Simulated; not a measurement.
Structures of equal composition on the (111)A surface of zinc-blende InP (In plane on top): 2x2 O adatom at H3; 2x2 O adatom at T4. The slabs share one bottom face, and each structure is named by its start. These are constructed structures in small cells; real faces may alloy, dewet or reconstruct in larger ones, and not all known structures of the face are among them. Slabs of about 14 Å with all that they carry, Fermi-Dirac smearing of 0.025 eV. Bottom of the slabs: H caps on 3 of the 4 sites of the 2x2 cell. Relaxed from the named starts with such symmetry as they have, on meshes of like density; energies extrapolated to zero smearing; no spin-orbit coupling, no U. Spin-polarised runs, if any, are marked in brackets, and their order is one that fits the cell; the others ran without spin. Where a second, spin-polarised start was run, the lower counts.

Host crystal: zinc-blende InP, with a band gap (PBE, scalar-relativistic without spin-orbit coupling).

Calculation: r2SCAN, at the PBE geometry (plane waves to 500 eV, PAW).

Problem. Order them by energy per 1x1 cell (lowest first) at the level r2SCAN, at the PBE geometry.

Solution. 2x2 O adatom at H3 (0.000 eV [spin, 1.0 μB a 2x2 cell], gap 0.46 eV on the mesh), 2x2 O adatom at T4 (0.035 eV [spin, 1.0 μB a 2x2 cell], a narrow gap of 0.20 eV by band count)
